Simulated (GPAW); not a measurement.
Short convergence ladders for LiI (Fm-3m, 2 atoms in the cell)

```yaml
crystal:
  lattice:
    - [0.00000, 3.02505, 3.02505]
    - [3.02505, 0.00000, 3.02505]
    - [3.02505, 3.02505, 0.00000]
  atoms:
    - { symbol: Li, position: [0.00000, 0.00000, 0.00000] }
    - { symbol: I, position: [0.50000, 0.50000, 0.50000] }
```

Base method: PBE, GPAW PAW datasets PBE (gpaw-data 1.0.1) (plane waves; GPAW).

Base settings: mode = pw; ecut = 550 eV; xc = PBE; kpts = 7 7 7; mesh shift (steps) = 0 0 0; occupations.name = fermi-dirac; occupations.width = 0.05 eV; nbands = -4; convergence.bands = -2; symmetry.symmorphic = false.

Core times come from one kind of shared machine, to one figure; runs under 30 s give none.

**Zone-centre phonons against the mesh**

In this ladder: occupations.width = 0 eV; symmetry.symmorphic = default; symmetry.tolerance = default; convergence.density = 1e-05 e/electron; symmetry.point_group = false; displacement = 0.02 Å.

Frequencies are those of the unrelaxed cell, without the LO-TO term of polar crystals.

Only quantities that move along the ladder and can be compared are tabulated.

| kpts | highest zone-centre frequency (cm⁻¹) | core time / last (rough) |
|---|---|---|
| 3 3 3 | 89.3 | 0.2 |
| 4 4 4 | 100.5 | 0.3 |
| 5 5 5 | 103.2 | 0.6 |
| 6 6 6 | 103.8 | 1 |

Coarsest kpts that holds the highest zone-centre frequency within 2 cm⁻¹ of the last step, with all finer ones: 5 5 5; the step before is off by 3.2 cm⁻¹.

**The force threshold of a relaxation**

On the Fm-3m cell above with its Li atom moved by 0.15 angstrom, which lowers the symmetry to I4mm. The lattice is held fixed.

In this ladder: convergence.density = 1e-05 e/electron; optimizer = BFGS.

The mesh stays at the base's, so the ladder's end is converged at best in this setting alone. Rows with the same number of relaxation steps did the same work, so differences between their core times are noise of the shared machine.

Only quantities that move along the ladder and can be compared are tabulated.

| fmax | free energy less the last step's (meV/atom) | largest force left (eV/Å) | relaxation steps | core time / last (rough) |
|---|---|---|---|---|
| 0.2 eV/Å | 1.71 | 0.0522 | 0 | – |
| 0.1 eV/Å | 1.71 | 0.0522 | 0 | – |
| 0.05 eV/Å | 0.18 | 0.0141 | 2 | – |
| 0.03 eV/Å | 0.18 | 0.0141 | 2 | – |
| 0.02 eV/Å | 0.18 | 0.0141 | 2 | 0.6 |
| 0.01 eV/Å | 0.02 | 0.0041 | 3 | 0.6 |
| 0.005 eV/Å | 0.02 | 0.0041 | 3 | 0.7 |
| 0.002 eV/Å | 0.00 | 0.0002 | 4 | 0.6 |
| 0.001 eV/Å | 0.00 | 0.0002 | 4 | 1 |

Coarsest fmax that holds the free energy within 1 meV/atom of the last step, with all finer ones: 0.05 eV/Å; the step before is off by 1.7 meV/atom.

Coarsest fmax that holds the largest force left within 0.005 eV/Å of the last step, with all finer ones: 0.01 eV/Å; the step before is off by 0.014 eV/Å.

Two neighbours can agree and both be off: 0.2 eV/Å and 0.1 eV/Å differ by 0.00 meV/atom in the free energy, yet lie about 1.7 meV/atom from the last step.

On the base run: the starting cell has typed, rounded lattice constants, without a prior relaxation at this level. Its lattice was rescaled by up to half a per cent.
